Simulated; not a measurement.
A computed series for CsSnBr3: pressure series

The parent structure is CsSnBr3 in the cubic perovskite structure (space group Pm-3m, No. 221; a = 5.7645 Å).

Cell and atoms are relaxed at each pressure.

Calculations: Kohn–Sham DFT with the PBEsol functional, run with PAW and 420 eV plane waves, without spin-orbit coupling.

```json
[
 {"pressure (GPa)": "-2", "volume per atom (Å³/atom)": "43.086"},
 {"pressure (GPa)": "-1", "volume per atom (Å³/atom)": "40.292"},
 {"pressure (GPa)": "0", "volume per atom (Å³/atom)": "38.310"},
 {"pressure (GPa)": "3", "volume per atom (Å³/atom)": "?"},
 {"pressure (GPa)": "7", "volume per atom (Å³/atom)": "31.407"},
 {"pressure (GPa)": "15", "volume per atom (Å³/atom)": "27.735"},
 {"pressure (GPa)": "30", "volume per atom (Å³/atom)": "24.035"},
 {"pressure (GPa)": "50", "volume per atom (Å³/atom)": "21.325"},
 {"pressure (GPa)": "100", "volume per atom (Å³/atom)": "17.665"}
]
```

Fit the third-order Birch–Murnaghan form P(V) = (3B₀/2)[(V₀/V)^(7/3) − (V₀/V)^(5/3)]·[1 + (3/4)(B₀′ − 4)((V₀/V)^(2/3) − 1)] (squares taken in P) to the rows shown and predict the withheld row.

Least squares on the printed values gives V₀ = 38.273 Å³/atom, B₀ = 23.4 GPa, B₀′ = 4.3; this predicts 34.540 Å³/atom, and the run gives 34.461 Å³/atom, 0.079 lower.

The mesh was chosen for an insulator and is coarse for the gapless case. Load acts through the strain it causes; cell and atoms are relaxed under it. No phonon test of stability was made. No other phases were tried under pressure. The final runs are not spin-polarised. Many cubic perovskites are stable only at high temperature; tilts and polar distortions were not tested.
